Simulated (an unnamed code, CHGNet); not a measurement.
# Equilibrium lattice constant a of KNbO3 (model structure, started from the tetragonal perovskite type, P4mm, No. 99, 5 atoms in the cell; like a known high-temperature phase) at several levels of theory

No measured value is used here.

```
level (code)           value (Å)
---------------------  ---------
CHGNet 0.3.0               4.021
LDA (unnamed code)                   …
PBE (unnamed code)               3.992
PBEsol (unnamed code)            3.969
PBE-D3(BJ) (unnamed code)            …
r²SCAN (unnamed code)            3.975
r²SCAN+rVV10 (unnamed code)      3.970
```

**Question.** Complete the blanks.

**Answer.** 
- LDA (unnamed code), value (Å): 3.943
- PBE-D3(BJ) (unnamed code), value (Å): 3.983

Cutoffs differ between the levels. The unnamed code's density-functional and Hartree–Fock values are scalar-relativistic unless marked +SOC, with PAW data made under PBE.

Machine-learned potentials (CHGNet 0.3.0) are trained on DFT data: a solid inside that data is no test of them.

A model structure was made by putting elements into a prototype or built by hand; here it ended with the formula and space group of a phase in our tables.
